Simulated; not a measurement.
Start of a relaxation of (CdSe)7/(HgS)11 zinc blende (110) superlattice on CdSe (CdSe and HgS held in this type, which need not be the stable form):

```yaml
crystal:
  lattice:
    - [4.38166, 0.00000, 0.00000]
    - [0.00000, 6.19481, 0.00000]
    - [0.00000, 0.00000, 38.11551]
  atoms:
    - { symbol: Cd, position: [0.00000, 0.00000, 0.00000] }
    - { symbol: Se, position: [0.50000, 0.25000, 0.00000] }
    - { symbol: Cd, position: [0.50000, 0.50000, 0.05748] }
    - { symbol: Se, position: [0.00000, 0.75000, 0.05748] }
    - { symbol: Cd, position: [0.00000, 0.00000, 0.11496] }
    - { symbol: Se, position: [0.50000, 0.25000, 0.11496] }
    - { symbol: Cd, position: [0.50000, 0.50000, 0.17244] }
    - { symbol: Se, position: [0.00000, 0.75000, 0.17244] }
    - { symbol: Cd, position: [0.00000, 0.00000, 0.22991] }
    - { symbol: Se, position: [0.50000, 0.25000, 0.22991] }
    - { symbol: Cd, position: [0.50000, 0.50000, 0.28739] }
    - { symbol: Se, position: [0.00000, 0.75000, 0.28739] }
    - { symbol: Cd, position: [0.00000, 0.00000, 0.34487] }
    - { symbol: Se, position: [0.50000, 0.25000, 0.34487] }
    - { symbol: Hg, position: [0.50000, 0.50000, 0.40078] }
    - { symbol: S, position: [0.00000, 0.75000, 0.40078] }
    - { symbol: Hg, position: [0.00000, 0.00000, 0.45511] }
    - { symbol: S, position: [0.50000, 0.25000, 0.45511] }
    - { symbol: Hg, position: [0.50000, 0.50000, 0.50944] }
    - { symbol: S, position: [0.00000, 0.75000, 0.50944] }
    - { symbol: Hg, position: [0.00000, 0.00000, 0.56377] }
    - { symbol: S, position: [0.50000, 0.25000, 0.56377] }
    - { symbol: Hg, position: [0.50000, 0.50000, 0.61810] }
    - { symbol: S, position: [0.00000, 0.75000, 0.61810] }
    - { symbol: Hg, position: [0.00000, 0.00000, 0.67244] }
    - { symbol: S, position: [0.50000, 0.25000, 0.67244] }
    - { symbol: Hg, position: [0.50000, 0.50000, 0.72677] }
    - { symbol: S, position: [0.00000, 0.75000, 0.72677] }
    - { symbol: Hg, position: [0.00000, 0.00000, 0.78110] }
    - { symbol: S, position: [0.50000, 0.25000, 0.78110] }
    - { symbol: Hg, position: [0.50000, 0.50000, 0.83543] }
    - { symbol: S, position: [0.00000, 0.75000, 0.83543] }
    - { symbol: Hg, position: [0.00000, 0.00000, 0.88976] }
    - { symbol: S, position: [0.50000, 0.25000, 0.88976] }
    - { symbol: Hg, position: [0.50000, 0.50000, 0.94409] }
    - { symbol: S, position: [0.00000, 0.75000, 0.94409] }
```

Method: PBE (plane waves to 420 eV, PAW). No spin–orbit coupling. Its k-point mesh 7×5×1, Fermi–Dirac width 0.01 eV.

Held fixed: cell quantities a, b, angles; free forces relaxed under 0.02 eV/Å.

**Question.** What does it relax into, and how much energy is released?

**Answer.** The energy falls by 0.109 eV, and the end has space group Pmm2, which the start had and the run cannot lower.

```yaml
crystal:
  lattice:
    - [4.38166, 0.00000, 0.00000]
    - [0.00000, 6.19481, 0.00000]
    - [0.00000, 0.00000, 37.90779]
  atoms:
    - { symbol: Cd, position: [0.00000, 0.98845, 0.99830] }
    - { symbol: Se, position: [0.50000, 0.24029, 0.99934] }
    - { symbol: Cd, position: [0.50000, 0.49000, 0.05713] }
    - { symbol: Se, position: [0.00000, 0.74057, 0.05661] }
    - { symbol: Cd, position: [0.00000, 0.98962, 0.11449] }
    - { symbol: Se, position: [0.50000, 0.23962, 0.11478] }
    - { symbol: Cd, position: [0.50000, 0.49047, 0.17244] }
    - { symbol: Se, position: [0.00000, 0.74031, 0.17244] }
    - { symbol: Cd, position: [0.00000, 0.98962, 0.23038] }
    - { symbol: Se, position: [0.50000, 0.23962, 0.23009] }
    - { symbol: Cd, position: [0.50000, 0.49000, 0.28775] }
    - { symbol: Se, position: [0.00000, 0.74057, 0.28826] }
    - { symbol: Cd, position: [0.00000, 0.98845, 0.34657] }
    - { symbol: Se, position: [0.50000, 0.24029, 0.34553] }
    - { symbol: Hg, position: [0.50000, 0.51150, 0.40177] }
    - { symbol: S, position: [0.00000, 0.74695, 0.40180] }
    - { symbol: Hg, position: [0.00000, 0.01443, 0.45558] }
    - { symbol: S, position: [0.50000, 0.24944, 0.45597] }
    - { symbol: Hg, position: [0.50000, 0.51434, 0.51012] }
    - { symbol: S, position: [0.00000, 0.75028, 0.50980] }
    - { symbol: Hg, position: [0.00000, 0.01346, 0.56403] }
    - { symbol: S, position: [0.50000, 0.25006, 0.56414] }
    - { symbol: Hg, position: [0.50000, 0.51361, 0.61831] }
    - { symbol: S, position: [0.00000, 0.75022, 0.61824] }
    - { symbol: Hg, position: [0.00000, 0.01345, 0.67244] }
    - { symbol: S, position: [0.50000, 0.25008, 0.67244] }
    - { symbol: Hg, position: [0.50000, 0.51361, 0.72656] }
    - { symbol: S, position: [0.00000, 0.75022, 0.72663] }
    - { symbol: Hg, position: [0.00000, 0.01346, 0.78084] }
    - { symbol: S, position: [0.50000, 0.25006, 0.78073] }
    - { symbol: Hg, position: [0.50000, 0.51434, 0.83475] }
    - { symbol: S, position: [0.00000, 0.75028, 0.83507] }
    - { symbol: Hg, position: [0.00000, 0.01443, 0.88929] }
    - { symbol: S, position: [0.50000, 0.24944, 0.88891] }
    - { symbol: Hg, position: [0.50000, 0.51150, 0.94310] }
    - { symbol: S, position: [0.00000, 0.74695, 0.94307] }
```
